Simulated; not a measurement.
A working input for RbSrF₃ (Pnma, 20 atoms in the cell) (DFT, PBE, plane waves, default PAW files):

Input:
```yaml
# RbSrF3
crystal:
  lattice:
    - [6.47173200, 0.00000000, 0.00000000]
    - [0.00000000, 9.13160700, 0.00000000]
    - [0.00000000, 0.00000000, 6.45013000]
  atoms:
    - { symbol: Rb, position_ang: [3.15626370, 2.28290175, 6.39594891] }
    - { symbol: Rb, position_ang: [6.39212970, 2.28290175, 3.27924609] }
    - { symbol: Rb, position_ang: [3.31546830, 6.84870525, 0.05418109] }
    - { symbol: Rb, position_ang: [0.07960230, 6.84870525, 3.17088391] }
    - { symbol: Sr, position_ang: [0.00000000, 0.00000000, 0.00000000] }
    - { symbol: Sr, position_ang: [3.23586600, 4.56580350, 3.22506500] }
    - { symbol: Sr, position_ang: [0.00000000, 4.56580350, 0.00000000] }
    - { symbol: Sr, position_ang: [3.23586600, 0.00000000, 3.22506500] }
    - { symbol: F, position_ang: [0.20256521, 2.28290175, 0.37797762] }
    - { symbol: F, position_ang: [3.43843121, 2.28290175, 2.84708738] }
    - { symbol: F, position_ang: [6.26916679, 6.84870525, 6.07215238] }
    - { symbol: F, position_ang: [3.03330079, 6.84870525, 3.60304262] }
    - { symbol: F, position_ang: [1.86385882, 4.90367296, 1.37387769] }
    - { symbol: F, position_ang: [5.09972482, 8.79373754, 1.85118731] }
    - { symbol: F, position_ang: [4.60787318, 0.33786946, 5.07625231] }
    - { symbol: F, position_ang: [1.37200718, 4.22793404, 4.59894269] }
    - { symbol: F, position_ang: [4.60787318, 4.22793404, 5.07625231] }
    - { symbol: F, position_ang: [1.37200718, 0.33786946, 4.59894269] }
    - { symbol: F, position_ang: [1.86385882, 8.79373754, 1.37387769] }
    - { symbol: F, position_ang: [5.09972482, 4.90367296, 1.85118731] }
kpoints:
  mp_grid: { grid: [3, 2, 3] }
hamiltonian:
  xc: pbe
  pseudopotentials: { kind: paw }
scf:
  occupations: { method: methfessel_paxton, width: 0.1 eV }
output:
  forces: true
  eigenvalues: true
  stress: true
```

The run converged in 7 iterations: free energy E − TS (on the zero of these files) -36980.6344 eV; top of the valence band (on the code's own zero) 2.22 eV; gap on the k-point mesh 6.37 eV; pressure 5.62 GPa; largest force (vector length) 0.294 eV/Å. Each of these slips is then made, one at a time:

(1)
```diff
+  max_iter: 3
```

(2)
```diff
-  atoms:
+ atoms:
```

What happens in each case?


(1) An iteration limit that is too low. The run ended unconverged after 3 iterations.
```
did not converge after 3 iterations: dr2 = 2.25e-5 (threshold 1.00e-7), under the density mixer `msr1`, which `scf.mixing.algorithm: auto` chose by the deck's other keys (type `scf.mixing.algorithm: msr1` to keep it); raise `scf.max_iter`, which need not help a stalled SCF, or adjust the mixing (`scf.mixing`) or, under a smearing, its width (`scf.o [...]
```

(2) Broken indentation. The program stopped before any SCF iteration.
```
Error: YAML parse error: error: line 3 column 3: crystal: missing field `atoms` (a structure is typed as `lattice` and `atoms`, a molecule's as `atoms` in Å alone, or read from a run's directory, `checkpoint`)
 --> <input>:3:3
  |
1 | # RbSrF3
2 | crystal:
3 |   lattice:
  |   ^ crystal: missing field `atoms` (a structure is typed as `lattice` and  [...]
```

The starting cell was generated: these elements placed on a structure prototype, without a prior relaxation; it need not be a known phase or ordering of this composition. Its lattice was rescaled by a random factor within 2.5 % of one. In the base run, with a pressure of about 6 GPa the cell is away from its equilibrium volume at this level. The program's pressure includes its estimate of the finite-basis (Pulay) stress.

Left out of this page: 3 runs of the series outside the window shown, repeating another row's setting, or not comparable; 1 run of the series on a method kept out of this collection.
